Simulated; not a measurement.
Seebeck coefficient (μV/K, mean over directions) of p-type Ca$_{2}$Si (Fm-3m) against carrier density, PBEsol, rigid bands run with an electronic-structure code. Computed gap 0.47 eV; densities at which minority carriers matter at this gap, or further valleys turn the trend, are left out. Conductivity mass 1.37 mₑ (harmonic mean over directions), N_v = 1.3e21 cm⁻³ at 300 K.

```
hole density       300 K
------------  ----------
1e18 cm⁻³     (withheld)
3e18 cm⁻³            691
1e19 cm⁻³            587
3e19 cm⁻³            493
1e20 cm⁻³     (withheld)
3e20 cm⁻³     (withheld)
1e21 cm⁻³            199
```

Question: Fill in the missing entries.

Answer: 
- 1e18 cm⁻³, 300 K: 786
- 1e20 cm⁻³, 300 K: 390
- 3e20 cm⁻³, 300 K: 297

Rigid bands with a gap fixed in temperature, one relaxation time for all states, no polarons or phonon drag, and whether or not such doping can be reached. Spin-orbit coupling is left out; where it splits the top of the valence band, N_v and the p-type Seebeck coefficient come out somewhat high without it.

Computed structure with no diffraction record at hand here (it may be known, metastable or hypothetical): Ca2Si (Fm-3m).
